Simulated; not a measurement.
# Bi2Se3: 1 layer

The parent structure is Bi2Se3 in the Bi2Te3 type structure (space group R-3m, No. 166; a = 4.1443 Å, c = 28.4480 Å (hexagonal axes)).

Perturbation: a free-standing slab of 1 layer (5 atoms, 5 a layer) is cut normal to the stacking axis, with 15 Å of vacuum and the in-plane cell relaxed.

The values are results of PBE-D3(BJ), no spin-orbit coupling, not measurements. Γ-centred 9×9×1 mesh, Fermi–Dirac width 0.05 eV, for the changed cell.

| quantity | base | changed | shift |
|---|---|---|---|
| shortest interatomic distance | 2.863 Å | 2.858 Å | -0.005 Å |
| band gap (an upper bound: an edge found on the path is not a true extremum; the changed cell) | 0.16 eV | 0.95 eV | +0.79 eV |
| excess energy per area of both faces (slab less bulk energy over the cell's area: twice a surface energy) | – | 0.40 J/m² | – |
| thickness between the outermost nuclei | – | 7.04 Å | – |
| in-plane lattice parameter a | 4.144 Å | 4.125 Å | -0.0196 Å |

Final structure:

```xyz
5
Lattice="4.1247 0.0000 0.0000 2.0624 3.5721 0.0000 0.0000 0.0000 21.9875" Properties=species:S:1:pos:R:3 pbc="T T T"
Se     3.0935     0.5953     7.4752
Bi     5.1559     1.7860     9.0552
Se     1.0312    -0.5953    10.9937
Bi     3.0935     0.5953    12.9323
Se     5.1559     1.7860    14.5122
```

The excess energy carries the mismatch between the slab's and the bulk's meshes. Spin-orbit coupling, missing from the scalar runs, can matter with Bi. Whether these cells are dynamically stable was not tested. The zero or small gap of Bi2Se3 can change with the level of theory.
